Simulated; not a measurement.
A relaxed cell of amorphous zirconia (Zr24O48) (5.06 g/cm³) is scaled in volume and its atoms relax again. All values below come from PBE, scalar-relativistic without spin-orbit coupling (plane waves to 420 eV, PAW). Sampling: the zone centre alone; Fermi-Dirac width 0.02 eV; no spin polarisation.

Preparation: random packing, a CHGNet melt and quench, and a DFT relaxation. O atoms were pushed apart under 1.9 Å during the dynamics, to hinder bonds among them. The hot cell started wider than the set density and was brought back towards it in steps. It is the lowest in DFT energy of 2 quenches. It is a model cell: composition and starting density were chosen by hand, and all elements were melted together. No dispersion term was used. A short ab initio anneal came between quench and relaxation. Its density started from a set value of 4.92 and ended at 5.06 g/cm³. The quench (nominally 240 K/ps over its main leg) was far faster than any real one, so the model tends to hold more defects than a real film. A cell of this size samples the disorder only roughly. Volume and shape were free in the relaxation.

Bonds are counted up to Zr-Zr 3.41 Å, Zr-O 2.80 Å, O-O 1.58 Å. Two cations that share two anions don't count as bonded, nor two that share one unless they lie closer than Zr-Zr 3.32 Å.

Unscaled, the mean coordination (metal atoms count anions alone where O, N, F or Cl are present) is Zr 6.33, O 3.17.

Question: Give density, energy change, pressure and coordination after each scaling.

Answer: 
| volume change | density (g/cm3) | energy change (meV/atom) | pressure (GPa) | coordination Zr | coordination O |
|---|---|---|---|---|---|
| -9 % | 5.56 | +23 | 6.6 | 6.58 | 3.29 |
| +3 % | 4.91 | +1 | -2.1 | 6.12 | 3.06 |
